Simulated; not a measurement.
# What pressure 9 GPa does to Mg2Ge

Consider Mg2Ge in the anti-fluorite structure (space group Fm-3m, No. 225; a = 6.2865 Å).

One thing is altered: a hydrostatic pressure of 9 GPa.

Method: plane-wave PAW DFT at the LDA level (unnamed code 420 eV), no spin-orbit coupling. Settings: 13×13×13 k-points, 0.05 eV Fermi–Dirac smearing.

```csv
quantity,base,changed,shift
volume per atom,20.70 Å³,18.29 Å³,-2.41 Å³
lattice parameter a,11.880 bohr,11.399 bohr,-0.481 bohr
shortest interatomic distance,5.144 bohr,4.936 bohr,-0.208 bohr
enthalpy H = E + PV relative to the base's energy,–,+1.09 eV/atom,–
band gap,0.10 eV,zero,–
```

Final structure:

```yaml
crystal:
  lattice:
    - [0.00000, 3.01596, 3.01596]
    - [3.01596, 0.00000, 3.01596]
    - [3.01596, 3.01596, 0.00000]
  atoms:
    - { symbol: Mg, position: [0.25000, 0.25000, 0.25000] }
    - { symbol: Mg, position: [0.75000, 0.75000, 0.75000] }
    - { symbol: Ge, position: [0.00000, 0.00000, 0.00000] }
```

Load acts through the strain it causes; cell and atoms are relaxed under it. Whether these cells are dynamically stable was not tested. No other phases were tried under pressure. All final runs are without spin polarisation. The zero or small gap of Mg2Ge can change with the level of theory.
